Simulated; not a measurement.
# Y-slab (√7×√7) on GaN-ML (3×3), twisted by 19.1° (the planes next to the gap being Ga/N below and Y above; GaN-ML a predicted or substrate-bound sheet, here free; layers strained to one cell); the local minimum reached from a spacing of 2.1 Å, and another start can end elsewhere

Method: PBE+D3(BJ) (plane waves to 420 eV, PAW). Spin–orbit coupling is left out. Its k-point mesh 4×4×1, Fermi–Dirac width 0.05 eV. A dipole correction is on.

| Property | Value |
|---|---|
| height between the sheet's topmost atoms (N) and the slab's lowest (Y); both layers are strongly rumpled, with three of the nine Ga atoms pushed out of the sheet, away from the metal | 1.13 Å |
| step of the vacuum level across the stack (top less bottom) | -0.85 eV |
| in-plane strain of Y-slab against the same thin slab relaxed alone | +2.6 % |
| interaction energy of the frozen layers | -325.6 meV/Å² |
| interaction energy without the D3 term at this geometry | -297.3 meV/Å² |
| work functions of the lower and upper faces | 4.11 and 3.25 eV |
| estimate of the barrier from a rigid shift of the sheet's edges | withheld, since binding this strong or this close can mix the sheet's bands with the metal's |
| work function of the Y-slab alone, frozen as in the stack, on the face that meets the sheet | 3.17 eV |
| electron barrier by the Schottky–Mott rule, from the layers frozen as in the stack | undefined, since the GaN sheet, distorted as in the stack, has no band gap at this level |

```yaml
crystal:
  lattice:
    - [9.62114, 0.00000, 0.00000]
    - [-4.81057, 8.33215, 0.00000]
    - [0.00000, 0.00000, 29.53000]
  atoms:
    - { symbol: Ga, position: [0.12413, 0.21416, 0.26747] }
    - { symbol: Ga, position: [0.12458, 0.56166, 0.32371] }
    - { symbol: Ga, position: [0.09003, 0.87587, 0.26747] }
    - { symbol: Ga, position: [0.43367, 0.21681, 0.32387] }
    - { symbol: Ga, position: [0.43834, 0.56292, 0.32371] }
    - { symbol: Ga, position: [0.43708, 0.87542, 0.32371] }
    - { symbol: Ga, position: [0.78319, 0.21686, 0.32387] }
    - { symbol: Ga, position: [0.78314, 0.56633, 0.32387] }
    - { symbol: Ga, position: [0.78584, 0.90997, 0.26747] }
    - { symbol: N, position: [0.21023, 0.10897, 0.32660] }
    - { symbol: N, position: [0.21508, 0.42838, 0.30718] }
    - { symbol: N, position: [0.21330, 0.78492, 0.30718] }
    - { symbol: N, position: [0.55519, 0.11152, 0.32946] }
    - { symbol: N, position: [0.55632, 0.44481, 0.32946] }
    - { symbol: N, position: [0.57162, 0.78670, 0.30718] }
    - { symbol: N, position: [0.89103, 0.10126, 0.32660] }
    - { symbol: N, position: [0.88848, 0.44368, 0.32946] }
    - { symbol: N, position: [0.89874, 0.78977, 0.32660] }
    - { symbol: Y, position: [0.12276, 0.25176, 0.36777] }
    - { symbol: Y, position: [0.33333, 0.66667, 0.41361] }
    - { symbol: Y, position: [0.55095, 0.09036, 0.40876] }
    - { symbol: Y, position: [0.53942, 0.44905, 0.40876] }
    - { symbol: Y, position: [0.74824, 0.87101, 0.36777] }
    - { symbol: Y, position: [0.90964, 0.46058, 0.40876] }
    - { symbol: Y, position: [0.12899, 0.87724, 0.36777] }
    - { symbol: Y, position: [0.24664, 0.05926, 0.48661] }
    - { symbol: Y, position: [0.36062, 0.46696, 0.50216] }
    - { symbol: Y, position: [0.53304, 0.89366, 0.50216] }
    - { symbol: Y, position: [0.66667, 0.33333, 0.50471] }
    - { symbol: Y, position: [0.81262, 0.75336, 0.48661] }
    - { symbol: Y, position: [0.94074, 0.18738, 0.48661] }
    - { symbol: Y, position: [0.10634, 0.63938, 0.50216] }
    - { symbol: Y, position: [0.19048, 0.23810, 0.59060] }
    - { symbol: Y, position: [0.33333, 0.66667, 0.59448] }
    - { symbol: Y, position: [0.47619, 0.09524, 0.59215] }
    - { symbol: Y, position: [0.61905, 0.52381, 0.59215] }
    - { symbol: Y, position: [0.76190, 0.95238, 0.59060] }
    - { symbol: Y, position: [0.90476, 0.38095, 0.59215] }
    - { symbol: Y, position: [0.04762, 0.80952, 0.59060] }
    - { symbol: Y, position: [0.23810, 0.04762, 0.68425] }
    - { symbol: Y, position: [0.38095, 0.47619, 0.68568] }
    - { symbol: Y, position: [0.52381, 0.90476, 0.68568] }
    - { symbol: Y, position: [0.66667, 0.33333, 0.68472] }
    - { symbol: Y, position: [0.80952, 0.76190, 0.68425] }
    - { symbol: Y, position: [0.95238, 0.19048, 0.68425] }
    - { symbol: Y, position: [0.09524, 0.61905, 0.68568] }
```
